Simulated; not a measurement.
# Unnamed-code run on TaS3 (P2_1/m, 24 atoms in the cell): self-consistent single point

Method: LDA (PW92), default PAW files made with PBE (plane waves; the unnamed code).

Input as run:

Unnamed-code input:
```yaml
# TaS3
crystal:
  lattice:
    - [9.625374, 0.000000, 0.000000]
    - [0.000000, 3.379958, 0.000000]
    - [-4.468481, 0.000000, 14.176144]
  atoms:
    - { symbol: S, position: [0.961000, 0.750000, 0.405700] }
    - { symbol: S, position: [0.039000, 0.250000, 0.594300] }
    - { symbol: Ta, position: [0.522440, 0.750000, 0.880910] }
    - { symbol: Ta, position: [0.477560, 0.250000, 0.119090] }
    - { symbol: S, position: [0.902000, 0.750000, 0.723500] }
    - { symbol: S, position: [0.098000, 0.250000, 0.276500] }
    - { symbol: S, position: [0.327100, 0.750000, 0.569100] }
    - { symbol: S, position: [0.672900, 0.250000, 0.430900] }
    - { symbol: Ta, position: [0.896870, 0.750000, 0.201890] }
    - { symbol: Ta, position: [0.103130, 0.250000, 0.798110] }
    - { symbol: S, position: [0.272200, 0.750000, 0.102900] }
    - { symbol: S, position: [0.727800, 0.250000, 0.897100] }
    - { symbol: S, position: [0.628300, 0.750000, 0.063400] }
    - { symbol: S, position: [0.371700, 0.250000, 0.936600] }
    - { symbol: S, position: [0.436700, 0.750000, 0.236000] }
    - { symbol: S, position: [0.563300, 0.250000, 0.764000] }
    - { symbol: S, position: [0.269700, 0.750000, 0.753500] }
    - { symbol: S, position: [0.730300, 0.250000, 0.246500] }
    - { symbol: S, position: [0.341900, 0.750000, 0.431500] }
    - { symbol: S, position: [0.658100, 0.250000, 0.568500] }
    - { symbol: S, position: [0.081900, 0.750000, 0.916300] }
    - { symbol: S, position: [0.918100, 0.250000, 0.083700] }
    - { symbol: Ta, position: [0.838250, 0.750000, 0.540890] }
    - { symbol: Ta, position: [0.161750, 0.250000, 0.459110] }
basis:
  ecutwfc: 420.0
kpoints:
  mp_grid: { grid: [3, 8, 2], shift: [0.5, 0.5, 0.5] }
hamiltonian:
  xc: lda
  pseudopotentials: { kind: paw }
scf:
  occupations: { method: cold, width: 0.2 }
output:
  forces: true
  eigenvalues: true
  stress: true
```

Output (repeated stretches shortened):

```
WARN dft: RAYON_NUM_THREADS=1 ignored (pool sized by the plan → 1); use --threads N
Pseudopotentials: kind: paw
Pseudopotential: S, paw, valence charge 6
Pseudopotential: Ta, paw, valence charge 13
Crystal: 24 atoms, lattice volume = 461.198 Å³
Basis set: ecut = 420 eV, 9043 PW (Γ)
Bands: 117, of which v1, the nominal top of the filled ones, is band 93 counted from 1 (92 counted from 0)
Symmetry: 4 space group operations
Space group: P21/m (ITA 11), of the structure as read, at distance tolerance 7.7e-5 Å
k-points: 12 of 48
PAW frozen core: S, regenerated for the run's functional, and the local potential with it
PAW frozen core: Ta, regenerated for the run's functional, and the local potential with it
Initial density: superposition of atomic densities (neutral atoms: chi_scale 0, normalization atom), corrected by the library's trained network
Initial wavefunctions: pseudopotential atomic-orbital guess
Eigensolver: davidson
Functional: x = slater, c = lda
SCF iter   1: F=—  HF=-73768.525855 eV  |F-HF|=—  |Δ(HF+E_count)|=         —  Δρ=1.03e-2  dr2=9.35e-1  ethr=1.77e-3  ⟨swp⟩=5.2  Hψ=5541  notcnv=0
all-band conjugate gradients solve this SCF's bands
preconditioner: auto → Resta (q_TF=auto, 2.345 Å⁻¹)
SCF iter   2: F=—  HF=-73768.414377 eV  |F-HF|=—  |Δ(HF+E_count)|=   1.11e-1  S|Δr|=    0.00e0  Δρ=5.38e-3  dr2=2.24e-1  ethr=5.03e-4  ⟨swp⟩=1.0  Hψ=1620  notcnv=0
SCF iter   3: F=—  HF=-73768.377688 eV  |F-HF|=—  |Δ(HF+E_count)|=   3.67e-2  S|Δr|=    0.00e0  Δρ=6.93e-4  dr2=2.42e-3  ethr=1.21e-4  ⟨swp⟩=2.0  Hψ=1699  notcnv=0
SCF iter   4: F=—  HF=-73768.377333 eV  |F-HF|=—  |Δ(HF+E_count)|=   3.55e-4  S|Δr|=    0.00e0  Δρ=1.28e-4  dr2=9.58e-5  ethr=1.30e-6  ⟨swp⟩=2.0  Hψ=2050  notcnv=0
SCF iter   5: F=—  HF=-73768.377776 eV  |F-HF|=—  |Δ(HF+E_count)|=   4.43e-4  S|Δr|=    0.00e0  Δρ=3.10e-5  dr2=1.05e-5  ethr=5.15e-8  ⟨swp⟩=2.4  Hψ=2115  notcnv=0
SCF iter   6: F=—  HF=-73768.377776 eV  |F-HF|=—  |Δ(HF+E_count)|=   3.51e-7  S|Δr|=    0.00e0  Δρ=7.77e-6  dr2=5.18e-7  ethr=5.62e-9  ⟨swp⟩=2.0  Hψ=1750  notcnv=0
SCF iter   7: F=-73768.377776 eV  HF=-73768.377776 eV  |F-HF|=1.18e-8  |Δ(HF+E_count)|=   4.98e-9  S|Δr|=    0.00e0  Δρ=1.69e-6  dr2=3.05e-8  ethr=5.38e-11  ⟨swp⟩=10.2  Hψ=6786  notcnv=0
SCF 1 converged in 7 iterations: F = -73768.377776 eV  dr2 = 3.05e-8
SCF converged after 7 iterations
Stability not checked (fill_not_monotonic)
Free energy (F): -73768.377776 eV
Harris-Foulkes:  -73768.377776 eV  (|F-HF|=1.18e-8)
Internal energy: -73768.390609 eV  (E = F + TS)
E sigma→0 (E₀):  -73768.382053 eV
Entropy (-TS):   0.012834 eV (0.535 meV/atom)
Fermi energy:    9.479320 eV
Step filling:    the computed levels leave a gap of 0.2683 eV = 1.3 smearing widths
--- Per-component energies (eV) ---
  E_band       = -1214.794905
  E_kinetic    = 4107.187959
  E_local      = -9631.655510  (includes V_loc(G=0)·N_el)
  E_nonlocal   = 649.971072
  E_hartree    = 3631.907013
  E_xc         = -3030.023843
  E_vxc        = -2799.229938  (∫ρ·V_xc dr)
  E_paw        = -59128.443312  (= ΣΔE_a)
  E_vpaw       = -804.883763  (= ΣTr[D̂ρ^β])
  E_aug_tail   = 0.000950  (compensation charges beyond the density's cutoff)
  E_ewald      = -10371.645910
  E_core_change = 4.310972  (= ΣΔE_core)
  E_smearing   = 0.012834  (= −TS)
  E_closure    = 0.000000  (closes the sum)
  Σ components = -73768.377776   (vs F -73768.377776, Δ=0.00e0)
--- Forces (eV/Å), atoms counted from 1 ---
  atom   1  S      0.33971012     0.00000000     0.25833278
  atom   2  S     -0.33971012    -0.00000000    -0.25833278
  atom   3  Ta     0.00483086    -0.00000000    -0.02244191
  atom   4  Ta    -0.00483086     0.00000000     0.02244191
  atom   5  S      0.61728041     0.00000000    -0.04402485
  atom   6  S     -0.61728041    -0.00000000     0.04402485
  atom   7  S     -0.36417231    -0.00000000    -0.40140491
  atom   8  S      0.36417231     0.00000000     0.40140491
  atom   9  Ta    -0.07371898    -0.00000000    -0.01554399
  atom  10  Ta     0.07371898     0.00000000     0.01554399
  atom  11  S      0.64703402     0.00000000     0.00590262
  atom  12  S     -0.64703402    -0.00000000    -0.00590262
  atom  13  S     -0.38671947     0.00000000     0.14256468
  atom  14  S      0.38671947     0.00000000    -0.14256468
  atom  15  S      0.21448934    -0.00000000    -0.63059293
  atom  16  S     -0.21448934     0.00000000     0.63059293
  atom  17  S     -0.28029111     0.00000000     0.33902758
  atom  18  S      0.28029111    -0.00000000    -0.33902758
  atom  19  S     -0.59406031    -0.00000000     0.18007893
  atom  20  S      0.59406031     0.00000000    -0.18007893
  atom  21  S      0.38707407    -0.00000000    -0.48675230
  atom  22  S     -0.38707407     0.00000000     0.48675230
  atom  23  Ta    -0.02770616     0.00000000     0.04016499
  atom  24  Ta     0.02770616    -0.00000000    -0.04016499
  max |Σ_I F_I| component: 5.55e-17 eV/Å
--- Stress (GPa, compression-positive) ---
       -7.522351      -0.000000      -0.149902
       -0.000000      -8.624353      -0.000000
       -0.149902      -0.000000      -8.096220
  P = ⅓ Tr σ = -8.0810 GPa (-80.810 kbar)
  The stress holds the Pulay correction. Without it, at fixed plane waves, as pw.x and ABINIT print it: P = -8.1018 GPa
--- Band table (eV; the first three rows and the last of 12) ---
  k-point 0: bands = ["-59.7385", "-59.7385", "-59.4286", "-59.4283", "-59.4167", "-59.4163", "-26.1835", "-26.1835", "-26.1803", "-26.1803", "-26.0920", "-26.0920", "-25.9376", "-25.9326", "-25.9297", "-25.9263", "-25.9159", "-25.9104", "-25.9083", [...]
  k-point 1: bands = ["-59.7385", "-59.7385", "-59.4286", "-59.4283", "-59.4167", "-59.4163", "-26.1835", "-26.1835", "-26.1803", "-26.1803", "-26.0920", "-26.0920", "-25.9376", "-25.9326", "-25.9297", "-25.9263", "-25.9159", "-25.9104", "-25.9083", [...]
  k-point 2: bands = ["-59.7370", "-59.7370", "-59.4270", "-59.4267", "-59.4151", "-59.4148", "-26.1776", "-26.1776", "-26.1739", "-26.1739", "-26.1416", "-26.1416", "-25.9823", "-25.9793", "-25.9621", "-25.9589", "-25.9281", "-25.9227", "-25.9074", [...]
  k-point 11: bands = ["-59.7334", "-59.7334", "-59.4232", "-59.4231", "-59.4112", "-59.4111", "-26.2594", "-26.2594", "-26.1635", "-26.1635", "-26.1579", "-26.1579", "-26.1057", "-26.1050", "-26.0836", "-26.0829", "-25.9018", "-25.8968", [...]
```

The run converged in 7 iterations. The gap of 0.27 eV under "Step filling" lies only between the levels computed on this coarse k-mesh and is no band gap: the number of filled bands differs between k-points, so bands cross the Fermi level and the crystal is a metal at this level.

The starting cell comes from a database of published, mostly measured structures (it also holds non-ambient and calculated ones), without a prior relaxation at this level. Its lattice was rescaled by a random factor within 2.5 % of one. Spin-orbit coupling is off. Spin polarisation is off. With a pressure of about -8 GPa the cell is away from its equilibrium volume at this level. The unnamed code's pressure includes its estimate of the finite-basis (Pulay) stress.
